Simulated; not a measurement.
**A computed series for Ge: alloy series**

Start from Ge in the diamond structure (space group Fd-3m, No. 227; a = 5.7622 Å).

The other end (x = 1) is Si in the diamond structure (space group Fd-3m, No. 227): 20.46 Å³/atom, gap 0.61 eV.

Si replaces a fraction x of Ge; each row is one arrangement (x, atoms in the cell, starting space group or random), fully relaxed.

Method: PBE, no SOC, earlier PAW set.

| Si fraction x | volume per atom (Å³/atom) |
|---|---|
| 0 | 23.915 |
| 0.125 (Cm, 8 atoms) | ? |
| 0.25 (Pmma, 8 atoms) | 22.890 |
| 0.5 (P3m1, 6 atoms) | 22.002 |
| 0.75 (I-42d, 8 atoms) | 21.169 |
| 1 | 20.457 |

Fit V(x) = (1 − x) V(0) + x V(1) − b x(1 − x) with the ends held (b = 0 is Vegard's rule) to the rows shown and predict the withheld row.

Least squares on the printed values gives b = 0.79 Å³/atom, against 23.483 Å³/atom from the straight line alone (largest residual 0.013 Å³/atom); this predicts 23.397 Å³/atom, and the run gives 23.382 Å³/atom, 0.015 lower.

These are small ordered cells, not random alloys; other orderings at the same x differ. Stability against distortions was not tested. All final runs are without spin polarisation.
